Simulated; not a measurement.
The reference is Si in the diamond structure (space group Fd-3m, No. 227; a = 5.470 Å). Axes: x, y, z lie along the cube axes.

Calculations: DFT with PBE, PAW potentials and a 420 eV plane-wave cutoff, no SOC.

Strains are applied to the cell and any free atomic positions relax.

One change was made to it. Results:

```json
[
 {"quantity": "energy relative to the base (free energy F)", "base": "0 meV/atom", "after": "+8.6 meV/atom"},
 {"quantity": "band gap", "base": "0.61 eV", "after": "0.51 eV"}
]
```

Problem. Which change produced these results?
A. uniaxial strain ε_zz = +0.50 %
B. uniaxial strain ε_zz = −2.00 %
C. uniaxial strain ε_zz = +2.50 %
D. uniaxial strain ε_zz = +3.00 %

Solution. D, uniaxial strain ε_zz = +3.00 %. For comparison, the energy relative to the base in the other runs: uniaxial strain ε_zz = −2.00 % gives +3.9 meV/atom; uniaxial strain ε_zz = +0.50 % gives +0.2 meV/atom; uniaxial strain ε_zz = +2.50 % gives +6.0 meV/atom.

Gaps are Kohn–Sham eigenvalue differences; semilocal functionals usually give less than the measured gap. Stability against distortions was not tested.
